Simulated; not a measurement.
Starting structure for the (111)B surface of zinc-blende ZnS, S-terminated, 2x2 with 2 NH2 on 4 top atoms (bottom of the slab: 2 H on 4 bottom sites).

```yaml
crystal:
  lattice:
    - [7.69839, 0.00000, 0.00000]
    - [-3.84919, 6.66700, 0.00000]
    - [0.00000, 0.00000, 30.50000]
  atoms:
    - { symbol: Zn, position: [0.33333, 0.16667, 0.32026] }
    - { symbol: Zn, position: [0.83333, 0.16667, 0.32026] }
    - { symbol: Zn, position: [0.33333, 0.66667, 0.32026] }
    - { symbol: Zn, position: [0.83333, 0.66667, 0.32026] }
    - { symbol: S, position: [0.16667, 0.33333, 0.34602] }
    - { symbol: S, position: [0.66667, 0.33333, 0.34602] }
    - { symbol: S, position: [0.16667, 0.83333, 0.34602] }
    - { symbol: S, position: [0.66667, 0.83333, 0.34602] }
    - { symbol: Zn, position: [0.16667, 0.33333, 0.42330] }
    - { symbol: Zn, position: [0.66667, 0.33333, 0.42330] }
    - { symbol: Zn, position: [0.16667, 0.83333, 0.42330] }
    - { symbol: Zn, position: [0.66667, 0.83333, 0.42330] }
    - { symbol: S, position: [0.00000, 0.00000, 0.44906] }
    - { symbol: S, position: [0.50000, 0.00000, 0.44906] }
    - { symbol: S, position: [0.00000, 0.50000, 0.44906] }
    - { symbol: S, position: [0.50000, 0.50000, 0.44906] }
    - { symbol: Zn, position: [0.00000, 0.00000, 0.52635] }
    - { symbol: Zn, position: [0.50000, 0.00000, 0.52635] }
    - { symbol: Zn, position: [0.00000, 0.50000, 0.52635] }
    - { symbol: Zn, position: [0.50000, 0.50000, 0.52635] }
    - { symbol: S, position: [0.33333, 0.16667, 0.55211] }
    - { symbol: S, position: [0.83333, 0.16667, 0.55211] }
    - { symbol: S, position: [0.33333, 0.66667, 0.55211] }
    - { symbol: S, position: [0.83333, 0.66667, 0.55211] }
    - { symbol: Zn, position: [0.33333, 0.16667, 0.62939] }
    - { symbol: Zn, position: [0.83333, 0.16667, 0.62939] }
    - { symbol: Zn, position: [0.33333, 0.66667, 0.62939] }
    - { symbol: Zn, position: [0.83333, 0.66667, 0.62939] }
    - { symbol: S, position: [0.16667, 0.33333, 0.65515] }
    - { symbol: S, position: [0.66667, 0.33333, 0.65515] }
    - { symbol: S, position: [0.16667, 0.83333, 0.65515] }
    - { symbol: S, position: [0.66667, 0.83333, 0.65515] }
    - { symbol: H, position: [0.33333, 0.16667, 0.26813] }
    - { symbol: H, position: [0.83333, 0.66667, 0.26813] }
    - { symbol: N, position: [0.16667, 0.33333, 0.71286] }
    - { symbol: H, position: [0.27318, 0.33333, 0.73187] }
    - { symbol: H, position: [0.06015, 0.33333, 0.73187] }
    - { symbol: N, position: [0.66667, 0.33333, 0.71286] }
    - { symbol: H, position: [0.77318, 0.33333, 0.73187] }
    - { symbol: H, position: [0.56015, 0.33333, 0.73187] }
```

Method: PBE (plane waves to 420 eV, PAW).

Slab: 40 atoms, 14.1 Å thick at the start with caps and adatoms; k 3x3x1, smearing 0.025 eV, dipole-corrected; 8 atoms held, the rest relaxed; no symmetry held; no spin, no spin-orbit, no U. Held atoms (counted from 1): 9, 10, 11, 12, 13, 14, 15, 16.

Problem. Which atoms move most when this structure relaxes, how far, and what energy is gained?

Solution. the energy falls by 2.74 eV. It is one candidate, not shown to be the stable structure of the face. Moves over a fifth of the largest (Å, atoms counted from 1):

| atom | Δx | Δy | Δz |
|---|---|---|---|
| H37 | 0.90 | -1.07 | -0.45 |
| H36 | -1.16 | 0.51 | -0.28 |
| H39 | -0.60 | 0.92 | -0.40 |
| H40 | -0.36 | 0.07 | -0.51 |
| Zn2 | -0.03 | 0.02 | 0.53 |
| Zn3 | -0.03 | 0.02 | 0.54 |
| Zn1 | 0.13 | -0.07 | -0.35 |
| Zn4 | 0.13 | -0.07 | -0.35 |
| N35 | 0.33 | -0.12 | -0.16 |
| H33 | 0.02 | -0.01 | -0.30 |
| H34 | 0.03 | -0.01 | -0.30 |

Path of the relaxation:

```json
[
 {"step": "1", "E − E_final (eV)": "2.736"},
 {"step": "5", "E − E_final (eV)": "0.325"},
 {"step": "9", "E − E_final (eV)": "0.266"},
 {"step": "13", "E − E_final (eV)": "0.241"},
 {"step": "18", "E − E_final (eV)": "0.054"},
 {"step": "22", "E − E_final (eV)": "0.018"},
 {"step": "26", "E − E_final (eV)": "0.002"},
 {"step": "30", "E − E_final (eV)": "0.000"}
]
```
